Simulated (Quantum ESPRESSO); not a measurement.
**σyy against uniaxial strain in fcc Au (space group 225): C12 (Quantum ESPRESSO, PBE)**

```
Au
1.0
    0.00000     2.08180     2.08180
    2.05058     0.00000     2.08180
    2.05058     2.08180     0.00000
Au
1
Direct
  0.00000   0.00000   0.00000
```

Method of the run: PBE, PSlibrary PAW (PBE) pseudopotentials (plane waves; Quantum ESPRESSO). Settings: ecutwfc = 65 Ry; ecutrho = 585 Ry; occupations = smearing; smearing = fd; degauss = 0.0036749 Ry; potentials = {Au: Au.pbe-n-kjpaw_psl.1.0.0.UPF}; K_POINTS = automatic 36 36 36 0 0 0; conv_thr = 1e-10 Ry; mixing_beta = 0.7. The cell above is the first row's. The rows stretch one cube axis (x) by the strain ε and hold the other two. Stress is positive in tension. In all rows the k mesh is held.

```
ε (%)  σyy (GPa)
-----  ---------
-1.5           ?
-1.0       -1.36
-0.5       -0.65
0.0         0.03
0.5         0.67
1.0         1.29
1.5         1.87
2.0         2.44
```

Problem. Using a parabola, estimate the missing σyy at ε = -1.5 from the other rows, showing the fit.

Solution. Least squares gives σyy = 0.025 + 1.3233·ε - 0.0590·ε². Residuals (row less fit): -0.003, 0.001, 0.005, -0.002, 0.001, -0.007, 0.004; standard error 0.005 (degrees of freedom: 4). The slope at ε = 0, 1.3233 GPa per cent, gives C12 ≈ 100 × 1.3233 = 132 GPa, for the static lattice. At the withheld row, σyy = 0.025 + 1.3233 × (-1.5) - 0.0590 × (-1.5)² = -2.093 GPa. The calculation gives -2.09 GPa, which the fit meets to the printed digits. The row lies outside the fitted rows, so this is an extrapolation. From the scatter of the fitted rows alone, a prediction at this place has a standard error of 0.010 GPa, so the miss is 0.3 times that.

Carrying the step between the two nearest rows on in a straight line would have given -2.07, off by 0.02; series whose last step already gives the withheld value aren't shown. The reference cell has the volume at which an earlier scan in this program and functional put its minimum by a fit. The unstrained cell stands at a pressure of -0.03 GPa, and the constants belong to that pressure. Spin-orbit coupling is off. Without a gap such slopes are sensitive to mesh and smearing. Cutoffs and mesh are single choices, not tested for convergence of this quantity. Series with a scatter that would blur these digits, or in which a gap closes, are not shown. Strain series were run only where this level's volume lies within 10 % of a first guess from the measured size.
